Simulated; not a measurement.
## Nearest-neighbour hop of K vacancy in KF (Fm-3m), charge state -1

Consider K vacancy in KF (Fm-3m), charge state -1. Method: PBE, PAW (plane waves to 420 eV).

Settings: 64 host sites, the relaxed PBE lattice, the Γ point alone, smearing 0.01 eV, spin-restricted, no image-charge correction. Energies are static. The charge state is imposed; whether it is stable for some Fermi level was not computed. Forms of the defect that were not tried may lie lower.

Barriers: single points on a 2×2×2 k-point mesh shifted by half a step at the bands' geometries.

```json
[
 {"Route": "a nearby K atom hops onto the vacant site", "Start site over the lowest site run (eV)": "0.00", "Hop (Å)": "3.63", "Forward barrier (eV)": "0.70", "Backward barrier (eV)": "0.70", "Neighbours at the start": "2 F at 2.65, 2 F at 2.72, 2 F at 2.78 Å", "Neighbours at the saddle": "2 F at 2.39 Å", "Saddle order": "not checked, on a symmetry element", "Forward, on the band's own sampling (eV)": "0.69"}
]
```

Paths come from CI-NEB runs.  A band can be held on a symmetry element, so unchecked saddle points there may be too high.

The whole set of runs took about 0.25 core-hours (a rough figure).
